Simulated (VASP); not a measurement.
## KF: band gap against strain

KF (rock salt, Fm-3m, 18.732 Å³/atom and stress up to 0.06 GPa in the relaxed cell, cube axes along x, y and z) under an equal strain ε along x and y, with z held. PBEsol in VASP (plane waves, PAW), 600 eV, 10×10×10 Γ-centred mesh, Gaussian smearing 0.05 eV; ions are relaxed, or left where forces stay under 0.02 eV/Å, within the symmetry of each cell. Gaps are the smallest on the run's k-mesh, which can miss an edge that lies off it, without spin-orbit coupling; in all rows the valence edge lies at Γ and the conduction edge at Γ.

Here s stands for strain and Eg for gap.

| strain (%) | gap (eV) |
|---|---|
| -3.00 | ? |
| -1.50 | 6.267 |
| -1.00 | 6.218 |
| -0.50 | 6.170 |
| 0.00 | 6.122 |

The 4 complete rows are fitted with a straight line, Eg against s. Means: s -0.75000, Eg 6.1943. About the means, the sum of products is -0.12075 and the sum of squares of s is 1.2500; the slope is their ratio. Least squares gives Eg = 6.1218 - 0.09660·s. Residuals (row less fit): 0.0003, -0.0004, -0.0001, 0.0002; standard error 0.0004 (degrees of freedom: 2). Over these rows the gap moves by -9.66 ± 0.03 eV per unit strain.

Predict the withheld Eg at s = -3.00 from the fit, and compare with the calculation.

Eg = 6.1218 - 0.09660 × (-3.0) = 6.4116 eV. The calculation gives 6.415 eV, 0.0034 eV above the prediction (1.2 % of the range of Eg with the withheld row included). The row lies outside the fitted rows, so this is an extrapolation. The scatter of the fitted rows lies at the last printed digit.

Rows are the converged runs of the series near zero and its far end, less any whose ions stayed unrelaxed beside relaxed ones; series whose fitted rows scatter by over a few per cent of the range, as at a crossing or softening among them, aren't shown in this form. Most that stay on the fit to the last digits aren't either.
